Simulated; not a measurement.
A structure of (SrSnO3)4/(BaSnO3)4 cubic perovskite (001) superlattice on SrSnO3 (SrSnO3 held in this type, which need not be the stable form; untilted and non-polar, as the cell's symmetry holds it, where a distortion can lie lower) off equilibrium:

```
CELL_PARAMETERS angstrom
      4.10695     0.00000     0.00000
      0.00000     4.10695     0.00000
      0.00000     0.00000    33.39922
ATOMIC_POSITIONS crystal
  Sr 0.00000 0.00000 0.00000
  O  0.50000 0.50000 0.00000
  Sn 0.50000 0.50000 0.06148
  O  0.50000 0.00000 0.06148
  O  0.00000 0.50000 0.06148
  Sr 0.00000 0.00000 0.12297
  O  0.50000 0.50000 0.12297
  Sn 0.50000 0.50000 0.18445
  O  0.50000 0.00000 0.18445
  O  0.00000 0.50000 0.18445
  Sr 0.00000 0.00000 0.24593
  O  0.50000 0.50000 0.24593
  Sn 0.50000 0.50000 0.30741
  O  0.50000 0.00000 0.30741
  O  0.00000 0.50000 0.30741
  Sr 0.00000 0.00000 0.36890
  O  0.50000 0.50000 0.36890
  Sn 0.50000 0.50000 0.43038
  O  0.50000 0.00000 0.43038
  O  0.00000 0.50000 0.43038
  Ba 0.00000 0.00000 0.49390
  O  0.50000 0.50000 0.49390
  Sn 0.50000 0.50000 0.55741
  O  0.50000 0.00000 0.55741
  O  0.00000 0.50000 0.55741
  Ba 0.00000 0.00000 0.62093
  O  0.50000 0.50000 0.62093
  Sn 0.50000 0.50000 0.68445
  O  0.50000 0.00000 0.68445
  O  0.00000 0.50000 0.68445
  Ba 0.00000 0.00000 0.74797
  O  0.50000 0.50000 0.74797
  Sn 0.50000 0.50000 0.81148
  O  0.50000 0.00000 0.81148
  O  0.00000 0.50000 0.81148
  Ba 0.00000 0.00000 0.87500
  O  0.50000 0.50000 0.87500
  Sn 0.50000 0.50000 0.93852
  O  0.50000 0.00000 0.93852
  O  0.00000 0.50000 0.93852
```

Computed with PBE (plane waves to 420 eV, PAW). Scalar-relativistic, without spin–orbit coupling. Its k-point mesh 8×8×1, Fermi–Dirac width 0.01 eV.

**Question.** What forces act on the atoms (eV/Å, in the order given), and what is the pressure?

**Answer.** 
| atom | Fx | Fy | Fz |
|---|---|---|---|
| Sr1 | 0.000 | 0.000 | -0.016 |
| O2 | 0.000 | 0.000 | -0.033 |
| Sn3 | 0.000 | 0.000 | 0.005 |
| O4 | 0.000 | 0.000 | 0.001 |
| O5 | 0.000 | 0.000 | 0.001 |
| Sr6 | 0.000 | 0.000 | 0.000 |
| O7 | 0.000 | 0.000 | 0.000 |
| Sn8 | 0.000 | 0.000 | 0.000 |
| O9 | 0.000 | 0.000 | 0.000 |
| O10 | 0.000 | 0.000 | 0.000 |
| Sr11 | 0.000 | 0.000 | 0.000 |
| O12 | 0.000 | 0.000 | 0.000 |
| Sn13 | 0.000 | 0.000 | -0.005 |
| O14 | 0.000 | 0.000 | -0.001 |
| O15 | 0.000 | 0.000 | -0.001 |
| Sr16 | 0.000 | 0.000 | 0.016 |
| O17 | 0.000 | 0.000 | 0.033 |
| Sn18 | 0.000 | 0.000 | 0.463 |
| O19 | 0.000 | 0.000 | -0.205 |
| O20 | 0.000 | 0.000 | -0.205 |
| Ba21 | 0.000 | 0.000 | 0.011 |
| O22 | 0.000 | 0.000 | 0.031 |
| Sn23 | 0.000 | 0.000 | -0.006 |
| O24 | 0.000 | 0.000 | -0.001 |
| O25 | 0.000 | 0.000 | -0.001 |
| Ba26 | 0.000 | 0.000 | 0.000 |
| O27 | 0.000 | 0.000 | 0.000 |
| Sn28 | 0.000 | 0.000 | 0.000 |
| O29 | 0.000 | 0.000 | 0.000 |
| O30 | 0.000 | 0.000 | 0.000 |
| Ba31 | 0.000 | 0.000 | 0.000 |
| O32 | 0.000 | 0.000 | 0.000 |
| Sn33 | 0.000 | 0.000 | 0.006 |
| O34 | 0.000 | 0.000 | 0.001 |
| O35 | 0.000 | 0.000 | 0.001 |
| Ba36 | 0.000 | 0.000 | -0.011 |
| O37 | 0.000 | 0.000 | -0.031 |
| Sn38 | 0.000 | 0.000 | -0.463 |
| O39 | 0.000 | 0.000 | 0.205 |
| O40 | 0.000 | 0.000 | 0.205 |

Pressure: 1.34 GPa.
